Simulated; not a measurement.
Consider Zn in the hcp (Mg type) structure (space group P6_3/mmc, No. 194).

```
Zn
1.0
    2.58077     0.00000     0.00000
   -1.29038     2.23501     0.00000
    0.00000     0.00000     5.10532
Zn
2
Direct
  0.33333   0.66667   0.75000
  0.66667   0.33333   0.25000
```

Level of theory: r2SCAN (PAW, without spin-orbit coupling).

Base values:

```
Property            Value
---------------  --------
Volume per atom  14.72 Å³
Band gap             zero
```

It is then changed as follows: full substitution Zn → Cd, then cell and atoms are relaxed.

**Question.** How does this affect the volume per atom and band gap?

**Answer.** The volume per atom increases by 7.30 Å³ to 22.03 Å³; the band gap is still zero.

Hcp is also the real structure of Cd. The Zn cell above keeps a residual stress of about 0.7 GPa in the plane and −1.2 GPa along c (compression positive), so its c/a ratio is not converged and can't be compared with that of Cd.
